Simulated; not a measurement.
The parent structure is ZrB$_{2}$ (space group P6/mmm, No. 191; a = 3.155 Å, c = 3.506 Å; relaxed with 0.1 eV smearing). Axes: x lies along a and z along c of the hexagonal cell.

Level of theory: PBEsol, scalar-relativistic without spin-orbit coupling.

For the base:

| Property | Result |
|---|---|
| Shortest interatomic distance | 1.822 Å |
| Band gap | zero |

It is then changed as follows: the cell is stretched by 3.00 % along z with no lateral relaxation; the atoms relax in the strained cell.

What happens to the stress?

The stress (xx, yy, zz, yz, xz, xy; compression positive) amounts to (-3.5, -3.5, -12.6, 0.0, 0.0, 0.0) GPa.

Estimate the effect on the energy relative to the base.

The energy increases by 12 meV/atom.

Predict the new shortest interatomic distance.

The shortest interatomic distance remains 1.822 Å.

What does the calculation give for the band gap after the change?

The band gap is still zero.

No phonon test of stability was made. All final runs are without spin polarisation.
